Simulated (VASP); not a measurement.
# Hf: stress against strain

Hf (hcp, P6_3/mmc, 22.241 Å³/atom and stress up to 0.25 GPa in the relaxed cell, c along z) under an equal strain ε along x and y, with z held. r2SCAN in VASP (plane waves, PAW), 480 eV, 18×18×10 Γ-centred mesh, Methfessel-Paxton smearing 0.10 eV; ions are relaxed, or left where forces stay under 0.02 eV/Å, within the symmetry of each cell. Stress is positive for a compressed cell.

Here s stands for strain and y for stress xx.

| strain (%) | stress xx (GPa) |
|---|---|
| -1.50 | 4.36 |
| -1.00 | 2.88 |
| -0.50 | 1.46 |
| 0.00 | 0.09 |
| 0.50 | -1.24 |
| 1.00 | -2.51 |
| 1.50 | -3.74 |
| 3.00 | ? |

### Question
Fit y against s with a straight line, and predict the withheld value at s = 3.00.

### Answer
Means: s 0, y 0.186. About the means, the sum of products is -18.890 and the sum of squares of s is 7.0000; the slope is their ratio. Least squares gives y = 0.186 - 2.6986·s. Residuals (row less fit): 0.126, -0.005, -0.075, -0.096, -0.077, 0.003, 0.122; standard error 0.102 (degrees of freedom: 5). The slope gives the elastic constants C11 + C12 = about 270 GPa. At the withheld row, y = 0.186 - 2.6986 × 3.0 = -7.910 GPa. The calculation gives -7.15 GPa, 0.760 GPa above the prediction (6.6 % of the range of y in the table). The row lies outside the fitted rows, so this is an extrapolation. From the scatter of the fitted rows alone, a prediction at this place has a standard error of 0.158 GPa, so the miss is 4.8 times that.

A polynomial of degree 2 through the 12 other runs of the series gives -7.12 there, so most of the miss is curvature that the fit leaves out. In a metal these values are sensitive to mesh and smearing; energies are taken to zero smearing, stresses follow the free energy. Rows are the converged runs of the series near zero and its far end, less any whose ions stayed unrelaxed beside relaxed ones; series whose fitted rows scatter by over a few per cent of the range, as at a crossing or softening among them, aren't shown in this form. Most that stay on the fit to the last digits aren't either.
